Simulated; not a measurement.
# Short convergence ladders for Mo3Si (Pmm2, 8 atoms in the cell)

```
CELL_PARAMETERS angstrom
      4.86555     0.00000     0.00000
      0.00000     4.86555     0.00000
      0.00000     0.00000     4.86555
ATOMIC_POSITIONS crystal
  Si 0.50000 0.50000 0.51028
  Si 0.00000 0.00000 0.00000
  Mo 0.25000 0.00000 0.50000
  Mo 0.50000 0.25000 0.00000
  Mo 0.50000 0.75000 0.00000
  Mo 0.75000 0.00000 0.50000
  Mo 0.00000 0.50000 0.75000
  Mo 0.00000 0.50000 0.25000
```

Base method: PBE (plane waves, PAW).

Base settings: basis.ecutwfc = 420 eV; kpoints.mp_grid.grid = 5 5 5; hamiltonian.xc = pbe; hamiltonian.pseudopotentials = {kind: paw} (the program's default PAW files); scf.occupations.method = fermi_dirac; scf.occupations.width = 0.1 eV.

The count of work is k-points × plane waves × bands × iterations; it is no time. Core times come from one kind of shared machine, to one figure; runs under 30 s give none.

**Shifted k-point meshes**

In this ladder: kpoints.mp_grid.shift = 0.5 0.5 0.5.

Only quantities that move along the ladder and can be compared are tabulated.

```csv
kpoints.mp_grid.grid,free energy less the last step's (meV/atom),pressure (GPa),largest difference of a force vector from the last step's (eV/Å),count of work / last,core time / last (rough)
1 1 1,1036.12,23.44,0.187,0.0033,–
3 3 3,64.02,8.53,0.016,0.016,–
5 5 5,5.59,6.93,0.003,0.053,–
7 7 7,2.61,6.86,0.001,0.12,–
9 9 9,0.64,6.68,0.001,0.24,0.2
11 11 11,0.08,6.66,0.000,0.42,0.4
13 13 13,0.05,6.64,0.000,0.67,0.6
16 16 16,0.00,6.63,0.000,1.0,1
```

Coarsest kpoints.mp_grid.grid that holds the forces within 0.02 eV/Å of the last step, with all finer ones: 3 3 3, at 0.016 of the last step's count of work; the step before is off by 0.19 eV/Å.

Coarsest kpoints.mp_grid.grid that holds the free energy within 0.5 meV/atom of the last step, with all finer ones: 11 11 11, at 0.42 of the last step's count of work and about 0.4 of the last step's time; the step before is off by 0.64 meV/atom.

Coarsest kpoints.mp_grid.grid that holds the pressure within 1 GPa of the last step, with all finer ones: 5 5 5, at 0.053 of the last step's count of work; the step before is off by 1.9 GPa.

**The k-point mesh at a smearing width of 0.3 eV**

In this ladder: scf.occupations.width = 0.3 eV.

Only quantities that move along the ladder and can be compared are tabulated.

```csv
kpoints.mp_grid.grid,free energy less the last step's (meV/atom),pressure (GPa),largest difference of a force vector from the last step's (eV/Å),count of work / last,core time / last (rough)
3 3 3,-26.70,6.56,0.009,0.023,–
4 4 4,10.74,8.32,0.003,0.079,–
5 5 5,-4.25,7.31,0.001,0.079,–
6 6 6,1.35,7.80,0.000,0.19,–
9 9 9,-0.07,7.63,0.000,0.36,0.4
11 11 11,0.00,7.65,0.000,0.63,0.7
13 13 13,0.00,7.65,0.000,1.0,1
```

Coarsest kpoints.mp_grid.grid that holds the forces within 0.005 eV/Å of the last step, with all finer ones: 4 4 4, at 0.079 of the last step's count of work; the step before is off by 0.009 eV/Å.

Coarsest kpoints.mp_grid.grid that holds the pressure within 0.5 GPa of the last step, with all finer ones: 5 5 5, at 0.079 of the last step's count of work; the step before is off by 0.67 GPa.

Coarsest kpoints.mp_grid.grid that holds the free energy within 2 meV/atom of the last step, with all finer ones: 6 6 6, at 0.19 of the last step's count of work; the step before is off by 4.2 meV/atom.

**The width of cold smearing**

In this ladder: kpoints.mp_grid.grid = 8 8 8; scf.occupations.method = cold.

Narrow widths need finer meshes than wide ones, so the last steps can hold mesh noise.

Only quantities that move along the ladder and can be compared are tabulated; pressure and forces are left out, as mesh noise rules them at narrow widths.

```csv
scf.occupations.width,free energy less the last step's (meV/atom)
0.5 eV,-2.13
0.3 eV,-0.74
0.2 eV,-0.50
0.1 eV,-0.04
0.05 eV,0.00
```

Widest scf.occupations.width that holds the free energy within 1 meV/atom of the last step, with all finer ones: 0.3 eV; the step before is off by 2.1 meV/atom.

On the base run: the starting cell has typed, rounded lattice constants, without a prior relaxation at this level. Its lattice was rescaled by up to half a per cent. One atom was moved a little off its site on purpose. Spin polarisation is off. In the base run, with a pressure of about 6 GPa the cell is away from its equilibrium volume at this level. The program's pressure includes its estimate of the finite-basis (Pulay) stress.

Left out of this page: 2 runs of the series outside the window shown, repeating another row's setting, or not comparable; 1 run of the series unsound by tests on forces, stress, charge or solver warnings.

Keys are those of the program.
